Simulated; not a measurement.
# A computed series for TaC: response to strain

Take TaC in the rock salt structure (space group Fm-3m, No. 225; a = 4.462 Å) as the base. Axes: x, y, z lie along the cube axes.

Strains are applied to the cell and any free atomic positions relax; under biaxial strain the out-of-plane vector relaxes too; under stress the whole cell relaxes.

The values are results of an electronic-structure code, r2SCAN, PAW, cutoff 500 eV, no SOC, not measurements.

Notes on the quantities. energy relative to the base: free energy F; pressure: mean of the normal stresses, compression positive.

```tsv
variant	space group	energy relative to the base	pressure	volume per atom
base	Fm-3m (No. 225)	0 meV/atom	0.0 GPa	11.11 Å³
biaxial strain +2.28 %, plane normal [001], relaxed out of plane	I4/mmm (No. 139)	+27 meV/atom	-10.8 GPa	11.52 Å³
isotropic strain −0.48 %	Fm-3m (No. 225)	+2.5 meV/atom	5.0 GPa	10.95 Å³
isotropic strain +0.57 %	Fm-3m (No. 225)	+3.4 meV/atom	-5.6 GPa	11.30 Å³
uniaxial strain ε_xx = −0.74 %	I4/mmm (No. 139)	+1.4 meV/atom	2.6 GPa	11.02 Å³
uniaxial strain ε_yy = −2.99 %	I4/mmm (No. 139)	+25 meV/atom	11.6 GPa	10.77 Å³
uniaxial strain ε_zz = +0.70 %	I4/mmm (No. 139)	+1.2 meV/atom	-2.3 GPa	11.18 Å³
uniaxial stress, 5 GPa compression along x	I4/mmm (No. 139)	+1.3 meV/atom	–	11.05 Å³
uniaxial stress, 8 GPa compression along z	I4/mmm (No. 139)	+3.1 meV/atom	–	11.03 Å³
tensor shear ε_yz = −0.91 %	Immm (No. 71)	+2.0 meV/atom	0.0 GPa	11.11 Å³
```

Without a gap, meshes like the base's 18×18×18 leave anisotropic stresses uncertain by several tenths of a GPa, and small strain energies with them. Beyond what the load breaks, stability against distortions was not tested. The final runs are not spin-polarised. An odd electron count without spin: TaC.
